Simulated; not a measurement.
Starting structure for a constructed model of the (100) surface of germanium, from a spin-polarised start, top plane replaced by bridging O, 1x1 (bottom of the slab: dihydride, held).

```yaml
crystal:
  lattice:
    - [4.07294, 0.00000, 0.00000]
    - [0.00000, 4.07294, 0.00000]
    - [0.00000, 0.00000, 26.50000]
  atoms:
    - { symbol: Ge, position: [0.50000, 0.00000, 0.34561] }
    - { symbol: Ge, position: [0.50000, 0.50000, 0.39995] }
    - { symbol: Ge, position: [0.00000, 0.50000, 0.45429] }
    - { symbol: Ge, position: [0.00000, 0.00000, 0.50863] }
    - { symbol: Ge, position: [0.50000, 0.00000, 0.56297] }
    - { symbol: Ge, position: [0.50000, 0.50000, 0.61731] }
    - { symbol: Ge, position: [0.00000, 0.50000, 0.67165] }
    - { symbol: O, position: [0.00000, 0.00000, 0.69232] }
    - { symbol: H, position: [0.79613, 0.00000, 0.30768] }
    - { symbol: H, position: [0.20387, 0.00000, 0.30768] }
```

Method: PBE (plane waves to 420 eV, PAW).

Model: 10-atom slab, 10.2 Å thick at the start with caps and adatoms (thin: gaps and levels are the slab's own), 7x7x1 mesh, Fermi-Dirac 0.025 eV, dipole correction, 4 atoms held, the rest relaxed; held to the start's symmetry, so lower structures may exist; spin-polarised, no spin-orbit, no U. Held atoms (counted from 1): 1, 2, 9, 10.

Task: Which atoms move most when this structure relaxes, how far, and what energy is gained?

Result: the energy falls by 0.096 eV. It is one candidate, not shown to be the stable structure of the face. Moves over a fifth of the largest (Å, atoms counted from 1):

```
atom    Δx    Δy     Δz
----  ----  ----  -----
O8    0.00  0.00  -0.29
Ge7   0.00  0.00  -0.07
```

Path of the relaxation:

```json
[
 {"step": "1", "E − E_final (eV)": "0.096", "largest force component (eV/Å)": "0.781"},
 {"step": "2", "E − E_final (eV)": "0.005", "largest force component (eV/Å)": "0.161"},
 {"step": "3", "E − E_final (eV)": "0.000", "largest force component (eV/Å)": "0.020"},
 {"step": "4", "E − E_final (eV)": "0.000", "largest force component (eV/Å)": "0.020"}
]
```
